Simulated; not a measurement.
The parent structure is SnO (space group P4/nmm, No. 129; a = 3.8371 Å, c = 4.7588 Å; layered, stacked along the Cartesian z axis). Axes: x, y, z lie along a, b, c of the conventional cell.

Calculations: PBE-D3(BJ) (PAW; 420 eV plane waves; spin-orbit coupling left out).

Base values:

```
Item      Value
--------  -----
Band gap   zero
```

Now apply this change: a pure shear with ε_xz = ε_zx = 0.0167; the atoms relax in the strained cell.

Q: What happens to the energy relative to the base, largest internal atomic displacement and band gap?

A: The energy grows by 1.8 meV/atom; the largest internal atomic displacement amounts to 0.029 Å; the band gap is still zero.

Stability against distortions was not tested. The final runs are not spin-polarised. Gaps under 0.05 eV, about the width of the smearing, are given as zero. A zero or small gap of SnO can be the functional's error rather than a property of the material.
